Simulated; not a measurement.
**(GaAs)n/(MgSe)m (10-10) superlattices, wurtzite type**

Atoms and period relaxed at a fixed in-plane lattice; gaps on the mesh and listed points. Materials are held in the type named, stable or not.

These are PBE (plane waves to 420 eV, PAW) values and carry that method's errors. No spin–orbit coupling; PBE gaps are too small against experiment.

```tsv
n/m	in-plane lattice	period (Å)	PBE gap (eV)
1/7	GaAs	30.40	1.43
1/9	GaAs	38.07	1.45
4/4	GaAs	29.43	0.61
7/3	GaAs	36.11	0.40
9/1	GaAs	35.46	0.27
```
